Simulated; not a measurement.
Start of a relaxation of (CaO)6/(CdO)6 rock salt (001) superlattice on CdO +2.0%:

```
CELL_PARAMETERS angstrom
      3.43856     0.00000     0.00000
      0.00000     3.43856     0.00000
      0.00000     0.00000    28.51382
ATOMIC_POSITIONS crystal
  Ca 0.00000 0.00000 0.00000
  O  0.50000 0.50000 0.00000
  Ca 0.50000 0.50000 0.08423
  O  0.00000 0.00000 0.08423
  Ca 0.00000 0.00000 0.16845
  O  0.50000 0.50000 0.16845
  Ca 0.50000 0.50000 0.25268
  O  0.00000 0.00000 0.25268
  Ca 0.00000 0.00000 0.33690
  O  0.50000 0.50000 0.33690
  Ca 0.50000 0.50000 0.42113
  O  0.00000 0.00000 0.42113
  Cd 0.00000 0.00000 0.50446
  O  0.50000 0.50000 0.50446
  Cd 0.50000 0.50000 0.58690
  O  0.00000 0.00000 0.58690
  Cd 0.00000 0.00000 0.66934
  O  0.50000 0.50000 0.66934
  Cd 0.50000 0.50000 0.75178
  O  0.00000 0.00000 0.75178
  Cd 0.00000 0.00000 0.83423
  O  0.50000 0.50000 0.83423
  Cd 0.50000 0.50000 0.91667
  O  0.00000 0.00000 0.91667
```

The numbers are results of PBE (plane waves to 420 eV, PAW), not measurements. Scalar-relativistic, without spin–orbit coupling. Its k-point mesh 9×9×1, Fermi–Dirac width 0.01 eV.

Held fixed: cell quantities a, b, angles; free forces relaxed under 0.02 eV/Å.

Task: What does it relax into, and how much energy is released?

Result: The energy falls by 0.031 eV, and the end has space group P4/nmm, which the start had and the run cannot lower.

```
CELL_PARAMETERS angstrom
      3.43856     0.00000     0.00000
      0.00000     3.43856     0.00000
      0.00000     0.00000    28.40360
ATOMIC_POSITIONS crystal
  Ca 0.00000 0.00000 0.99811
  O  0.50000 0.50000 0.99991
  Ca 0.50000 0.50000 0.08369
  O  0.00000 0.00000 0.08353
  Ca 0.00000 0.00000 0.16823
  O  0.50000 0.50000 0.16828
  Ca 0.50000 0.50000 0.25290
  O  0.00000 0.00000 0.25285
  Ca 0.00000 0.00000 0.33744
  O  0.50000 0.50000 0.33760
  Ca 0.50000 0.50000 0.42302
  O  0.00000 0.00000 0.42121
  Cd 0.00000 0.00000 0.50540
  O  0.50000 0.50000 0.50548
  Cd 0.50000 0.50000 0.58732
  O  0.00000 0.00000 0.58713
  Cd 0.00000 0.00000 0.66943
  O  0.50000 0.50000 0.66948
  Cd 0.50000 0.50000 0.75170
  O  0.00000 0.00000 0.75165
  Cd 0.00000 0.00000 0.83381
  O  0.50000 0.50000 0.83399
  Cd 0.50000 0.50000 0.91573
  O  0.00000 0.00000 0.91564
```
